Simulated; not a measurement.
**How far to go with the k-point mesh: a (110) slab of ScAg (cut from a parent of space group no. 221; 8 atoms in the cell)**

```yaml
crystal:
  lattice:
    - [3.41084, 0.00000, 0.00000]
    - [0.00000, 4.82365, 0.00000]
    - [0.00000, 0.00000, 21.23549]
  atoms:
    - { symbol: Sc, position: [0.50000, 0.50000, 0.32964] }
    - { symbol: Ag, position: [0.00000, 0.00000, 0.32964] }
    - { symbol: Sc, position: [0.50000, 0.00000, 0.44321] }
    - { symbol: Ag, position: [0.00000, 0.50000, 0.44321] }
    - { symbol: Sc, position: [0.50000, 0.50000, 0.55679] }
    - { symbol: Ag, position: [0.00000, 0.00000, 0.55679] }
    - { symbol: Sc, position: [0.50000, 0.00000, 0.67036] }
    - { symbol: Ag, position: [0.00000, 0.50000, 0.67036] }
```

Computed with LDA (PW92), default PAW files made with PBE (plane waves).

Base settings: basis.ecutwfc = 420 eV; kpoints.mp_grid.grid = 7 4 1; hamiltonian.xc = lda; hamiltonian.pseudopotentials = {kind: paw} (the program's default PAW files); scf.occupations.method = fermi_dirac; scf.occupations.width = 0.1 eV.

Only quantities that move along the ladder and can be compared are tabulated.

The count of work is k-points × plane waves × bands × iterations; it is no time. Core times come from one kind of shared machine, to one figure; runs under 30 s give none.

The starting cell comes from a database of computed structures (which also holds hypothetical and non-ambient phases and stackings), without a prior relaxation at this level. The slab is cut from that crystal, and its faces are unrelaxed. Its lattice was rescaled by up to half a per cent.

```tsv
kpoints.mp_grid.grid	free energy less the last step's (meV/atom)	largest difference of a force vector from the last step's (eV/Å)	count of work / last	core time / last (rough)
2 2 1	16.48	0.231	0.031	–
3 2 1	47.17	0.135	0.031	–
3 3 1	43.24	0.176	0.031	–
4 3 1	-8.23	0.119	0.046	–
5 3 1	2.84	0.056	0.046	–
5 4 1	0.45	0.057	0.069	–
6 4 1	1.28	0.056	0.092	–
7 4 1	3.69	0.031	0.092	–
7 5 1	3.40	0.012	0.092	–
8 6 1	-0.68	0.005	0.15	–
10 7 1	0.08	0.004	0.18	0.2
11 8 1	-0.13	0.003	0.23	0.2
13 9 1	0.06	0.003	0.27	0.3
15 11 1	-0.02	0.001	0.37	0.4
18 13 1	0.01	0.000	0.54	0.5
21 15 1	0.01	0.000	0.68	0.7
25 18 1	0.00	0.000	1.0	1
```

Coarsest kpoints.mp_grid.grid that holds the forces within 0.01 eV/Å of the last step, with all finer ones: 8 6 1, at 0.15 of the last step's count of work; the step before is off by 0.012 eV/Å.

Coarsest kpoints.mp_grid.grid that holds the free energy within 2 meV/atom of the last step, with all finer ones: 8 6 1, at 0.15 of the last step's count of work; the step before is off by 3.4 meV/atom.

Two neighbours can agree and both be off: 7 4 1 and 7 5 1 differ by 0.29 meV/atom in the free energy, yet lie about 3.4 meV/atom from the last step.

Keys are those of the program.
